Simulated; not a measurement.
## Amorphous Zr₂₀O₄₁Mg

A CHGNet melt-quench gave the starting glass, which DFT then relaxed. O atoms were pushed apart under 1.9 Å during the dynamics, to hinder bonds among them. The hot cell started wider than the set density and was brought back towards it in steps. It is the lowest in DFT energy of 2 quenches. It is a model cell: composition and starting density were chosen by hand, and all elements were melted together. No dispersion term was used.

Methods: PBE, scalar-relativistic without spin-orbit coupling; r2SCAN, scalar-relativistic without spin-orbit coupling; HSE06, scalar-relativistic without spin-orbit coupling. Geometry, pressure, stress and energy are those of the PBE run. Its sampling: a 2×2×2 Γ-centred mesh; Fermi-Dirac width 0.02 eV; no spin polarisation. Other functionals are single points at the zone centre (r2SCAN at 500 eV; exact exchange cut at the cell's faces), free to take moments where seeds were set. At PBE the levels at the filled edge of the gap are localised (band-tail or defect states), and the nearest spread-out levels lie 3.7 eV apart at the zone centre.

* **Number of atoms in the cell**: 62
* **Density (held, not predicted)**: 5.24 g/cm^3
* **Volume per atom**: 12.81 Å³
* **Pressure on a 2×2×2 Γ-centred mesh**: -1.52 GPa
* **Largest force and stress component on that mesh (the relaxation ran on the zone centre alone)**: 0.08 eV/Å and 1.6 GPa
* **Energy relative to monoclinic ZrO2 + rock-salt MgO (lowest mix at this level among the phases computed, not always the ambient ones)**: 17.5 kJ/mol-atom
* **Level gap on a 2×2×2 Γ-centred mesh (PBE)**: 3.27 eV
* **Level gap at the zone centre (PBE)**: 3.31 eV
* **Level gap at the zone centre (r2SCAN)**: 3.75 eV
* **Level gap at the zone centre (HSE06)**: 4.82 eV

Cut-offs for bonds: Zr-Zr 3.41 Å, Zr-O 2.82 Å, Zr-Mg 3.30 Å, O-O 1.58 Å, O-Mg 2.48 Å, Mg-Mg 3.19 Å. Two cations that share two anions don't count as bonded, nor two that share one unless they lie closer than Zr-Zr 3.32 Å, Zr-Mg 3.21 Å, Mg-Mg 3.10 Å.

```yaml
Mean coordination of Zr by anions: 6.30 (3 with 5, 9 with 6, 7 with 7, 1 with 8); 1 close contacts or bonds to cations besides
Mean coordination of O: 3.20 (1 with 2, 31 with 3, 9 with 4)
Mean coordination of Mg by anions: 5.00 (1 with 5); 1 close contacts or bonds to cations besides
Mean Zr-O bond: 2.168 Å (spread 0.138 Å, 126 counted)
Mean O-Mg bond: 2.081 Å (spread 0.051 Å, 5 counted)
```

Its density started from a set value of 5.24 g/cm³. The simulated quench (nominally 380 K/ps over its main leg) is rapid and tends to freeze in more defects than a deposited or slowly cooled glass has. One small periodic cell is one sample of the glass; other quenches scatter about these values. The volume was held where the preparation left it and the shape relaxed, at a PBE pressure of -1.5 GPa (tension). Stress components on the final sampling reach 1.6 GPa.
